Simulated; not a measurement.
A structure of Y-slab on GaS (a run towards one local minimum of the spacing) (facing Y atop S, held by symmetry; layers strained to one cell) off equilibrium:

```xyz
8
Lattice="3.5913 0.0000 0.0000 -1.7957 3.1102 0.0000 0.0000 0.0000 33.9700" Properties=species:S:1:pos:R:3 pbc="T T T"
S      1.7957     1.0367     9.0000
Ga     0.0000     2.0735    10.0900
Ga     0.0000     2.0735    12.5500
S      1.7957     1.0367    13.6400
Y      1.7957     1.0367    16.5400
Y      0.0000     0.0000    19.3500
Y      1.7957     1.0367    22.1600
Y      0.0000     0.0000    24.9700
```

The numbers are results of PBE+D3(BJ) (plane waves to 420 eV, PAW), not measurements. Scalar-relativistic, without spin–orbit coupling. Its k-point mesh 15×15×1, Fermi–Dirac width 0.05 eV. A dipole correction is on.

Question: What forces act on the atoms (eV/Å, in the order given)?

Answer: 
```csv
atom,Fx,Fy,Fz
S1,0.000,0.000,-0.014
Ga2,0.000,0.000,0.043
Ga3,0.000,0.000,-0.517
S4,0.000,0.000,0.741
Y5,0.000,0.000,-0.269
Y6,0.000,0.000,-0.064
Y7,0.000,0.000,0.168
Y8,0.000,0.000,-0.089
```
